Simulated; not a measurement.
**Energy of InSb in a hypothetical PtS-type structure (space group No. 131) less that of zinc-blende InSb, by level of theory**

No measured value is used here.

```tsv
level (code)	value (meV/atom)
PBE	408
PBEsol	407
PBE-D3(BJ)	(withheld)
```

Fill in the missing entries.


- PBE-D3(BJ), value (meV/atom): 410

Each level is taken at its own relaxed cell. The program's density-functional and Hartree–Fock values are scalar-relativistic unless marked +SOC, with PAW data made under PBE.
